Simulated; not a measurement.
Consider PbTiO3 in the cubic perovskite structure (space group Pm-3m, No. 221; a = 3.919 Å). Axes: x, y, z lie along the cube axes.

All numbers come from PBEsol, without spin-orbit coupling.

A first run, uniaxial strain ε_zz = −0.68 %, gives secant values C11 ≈ 330 GPa and C12 ≈ 130 GPa from its stress. A second run applies isotropic strain −2.62 %.

**Question.** What does linear elasticity predict for the bulk modulus −ΔP/(ΔV/V₀) in the second run, and what does the run give?

**Answer.** Linear elasticity: (C11 + 2 C12)/3 = 200 GPa. The run gives 240 GPa; any difference comes from nonlinear terms at these strains and numerical noise.

Stability against distortions was not tested. The final runs are not spin-polarised. Many cubic perovskites are stable only at high temperature; tilts and polar distortions were not tested. This is not the structure that PbTiO3 has at room temperature and ambient pressure.
